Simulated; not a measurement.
Structures of equal composition on the (100) surface of rock-salt TiN: Ru on all Ti sites of the second plane; Ru on all Ti sites of the top plane. The slabs share one bottom face, and each structure is named by its start. These are constructed structures in small cells; real faces may alloy, dewet or reconstruct in larger ones, and not all known structures of the face are among them. Slabs of about 10 Å with all that they carry, Fermi-Dirac smearing of 0.1 eV. Bottom of the slabs: a bare face, its two planes held. Relaxed from the named starts with such symmetry as they have, on meshes of like density; energies extrapolated to zero smearing; no spin-orbit coupling, no U. Spin-polarised runs, if any, are marked in brackets, and their order is one that fits the cell; the others ran without spin.

Host crystal: rock-salt TiN, a metal or without a clear band gap (PBE).

These are r2SCAN, at the PBE geometry (plane waves to 500 eV, PAW) values and carry that method's errors.

Problem. Order them by energy per 1x1 cell (lowest first) at the level r2SCAN, at the PBE geometry.

Solution. Ru on all Ti sites of the second plane (0.000 eV), Ru on all Ti sites of the top plane (0.723 eV)
